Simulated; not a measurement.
```
CELL_PARAMETERS angstrom
      2.49181     0.00000     0.00000
     -1.24590     2.15797     0.00000
      0.00000     0.00000    36.50452
ATOMIC_POSITIONS crystal
  Co 0.00000 0.00000 0.99975
  Co 0.66667 0.33333 0.05533
  Co 0.33333 0.66667 0.11100
  Co 0.00000 0.00000 0.16678
  Co 0.66667 0.33333 0.22245
  Co 0.33333 0.66667 0.27802
  Co 0.66667 0.33333 0.33309
  Co 0.33333 0.66667 0.38866
  Co 0.00000 0.00000 0.44434
  Co 0.66667 0.33333 0.50011
  Co 0.33333 0.66667 0.55578
  Co 0.00000 0.00000 0.61136
  Co 0.33333 0.66667 0.66642
  Co 0.00000 0.00000 0.72199
  Co 0.66667 0.33333 0.77767
  Co 0.33333 0.66667 0.83344
  Co 0.00000 0.00000 0.88912
  Co 0.66667 0.33333 0.94469
```
Starting moments (μB, in the order of the record's atoms Co Co Co Co Co Co Co Co Co Co Co Co Co Co Co Co Co Co): 1.7 1.7 1.7 1.7 1.7 1.7 1.7 1.7 1.7 1.7 1.7 1.7 1.7 1.7 1.7 1.7 1.7 1.7.

Computed with PBE (plane waves to 420 eV, PAW). Scalar-relativistic, without spin–orbit coupling. Its k-point mesh 27×27×3, Fermi–Dirac width 0.1 eV.

Question: Which polytype is this, and how does it compare with the cubic form?

Answer: Co 18R (hcccch), stacking ACBACBCBACBABACBAC, hexagonality 33 %, space group R-3m (a stacking that need not occur in nature; started ferromagnetic); -5 meV/atom against 3C, layer spacing over a = 0.8139 (ideal 0.8165).
